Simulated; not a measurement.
**Step by step: formation energy of the neutral V_C in NbC (rock salt, Fm-3m)**

This concerns the formation energy of the neutral V_C in NbC (rock salt, Fm-3m). Reaction: 8 NbC (rock salt) → cell A + C (graphite).

A: a supercell of 16 sites of NbC (rock salt, Fm-3m) with one empty C site amid 6 Nb; spin state with PBE: run without spin.

Setting: static, neutral cells (PAW) whose structures rest at the PBE+D3(BJ) level. The program runs with its default PAW set. Other levels take these structures. The lattices are those relaxed with PBE+D3(BJ), so at other levels the solids can be strained, which adds to the spread. The cell is small for its defects, so this is an ordered compound on the host's lattice rather than an isolated defect. The value holds for the reservoirs listed; other chemical potentials shift it. Cell A has symmetry Fm-3m and got no random move, so less symmetric positions, which may lie lower, weren't tried.

Total energies of the cells in eV, at zero smearing width. They compare only within one column; the weights balance every element.

```
cell             atoms  weight    PBE+D3(BJ)           LDA
---------------  -----  ------  ------------  ------------
A: NbC:V_C          15      +1  -38190.66025  -37250.99896
C (graphite)         4    +1/4   -1004.33912    -971.91362
NbC (rock salt)     16      −1  -38442.30573  -37494.60935
```

PBE+D3(BJ): (-38190.66025) + 1/4 × (-1004.33912) − (-38442.30573) = 0.561 eV.

LDA: (-37250.99896) + 1/4 × (-971.91362) − (-37494.60935) = 0.632 eV.

What follows from the PBE+D3(BJ) value: The value above is the C-rich limit, with C (graphite) as reservoir. The host forms with -0.59 eV/atom at this level, so before it gives way to its other element Δμ(C) can go down to -0.59 × 2 = -1.18 eV (other compounds may narrow the range). The defect releases 1 C, so the C-poor limit is 0.56 + 1 × (-1.18) = -0.62 eV. The negative sign means that full NbC isn't stable there: it takes up carbon vacancies before Δμ(C) gets that low.

With the reservoirs of the reaction as written, and without entropy terms or charged states, and if the energy from this small cell held for isolated vacancies, the share of C sites that are empty in equilibrium would be roughly exp(−0.56 eV/k_BT) = 1.5×10^-3 at 1000 K.
